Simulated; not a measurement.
## RbBr: response to strain

Take RbBr in the rock salt structure (space group Fm-3m, No. 225; a = 6.843 Å) as the base. Axes: x, y, z lie along the cube axes.

Strains are applied to the cell and any free atomic positions relax; under biaxial strain the out-of-plane vector relaxes too.

Computed with plane-wave PAW DFT at the PBEsol level (unnamed code 420 eV), no spin-orbit coupling.

| biaxial strain, plane normal [001], relaxed out of plane (%) | out-of-plane strain (%) |
|---|---|
| -3 | 0.77 |
| -2.5 | 0.64 |
| -2 | 0.52 |
| -1.5 | 0.40 |
| -1 | ? |
| -0.5 | 0.15 |
| 0 | 0.00 |

Fit ε⊥ = −νε + γε² (strains in %) to the rows shown and predict the withheld row.

Least squares on the printed values gives ν = 0.28 (the biaxial Poisson response) and γ = -0.008 (largest residual 0.01 %); this predicts 0.27 %, and the run gives 0.27 %, in agreement.

No phonon test of stability was made.
